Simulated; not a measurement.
A junction of CaO and NaF (rock salt type) with the (001) plane, the lattice of CaO, plain interfaces has a valence offset of -3.70 eV and a conduction offset of -1.02 eV (NaF less CaO; cell of 6/6 layers).

Plane-wave PAW runs of the program at 420 eV without spin–orbit coupling: superlattices relaxed at PBE give the line-up of the potential, and HSE06 the edges of the strained bulks, on coarser meshes and at the points of PBE's edges. Conduction edges are the lowest valleys, and lattices are PBE's, which mostly lie over measured ones. Materials are held in the type named, stable or not, and perovskites are cubic and untilted by symmetry.

The pair is picked from cases where an offset moves by 0.05 eV or more; larger jumps than 0.2 eV per 1 % of strain, or 0.6 eV, are left out as doubtful line-ups.

Task: How do they change on going to the lattice of NaF, all else kept?

Result: The valence offset moves by -0.10 eV to -3.80 eV, and the conduction offset moves by +0.20 eV to -0.82 eV.
